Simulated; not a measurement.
Response to strain in AlAs

Consider AlAs in the zinc blende structure (space group F-43m, No. 216).

AlAs is taken in the cubic space group F-43m (No. 216), the zinc blende structure, Pearson symbol cF8. Conventional cell: a = b = c = 5.675 Å, α = β = γ = 90.00°. As on 4d is coordinated by 4 Al at 2.457 Å (tetrahedral). Al on 4a sees 4 As at 2.457 Å (tetrahedral). (Neighbours: up to the widest gap in distance over summed covalent radii, below 1.35, at either atom; cation-cation and far metal-metal contacts left out.)
(The calculation used a cell of 2 atoms; values per cell refer to that cell.)

Strains are applied to the cell and any free atomic positions relax.

All numbers come from PBEsol, spin-orbit coupling left out.

| isotropic strain (%) | band gap (eV) |
|---|---|
| -5.69 | 1.00 |
| -3.88 | ? |
| -2.97 | 1.18 |
| 0 | 1.34 |
| 1.4 | 1.41 |

### Question
Fit E_g = E₀ + Dε (ε in %) to the rows shown and predict the withheld row.

### Answer
Least squares on the printed values gives E₀ = 1.34 eV, D = 57.6 meV per % of strain (largest residual 0.01 eV); this predicts 1.11 eV, and the run gives 1.12 eV, in agreement.

Gaps are read on the SCF mesh and a high-symmetry path. No phonon test of stability was made.
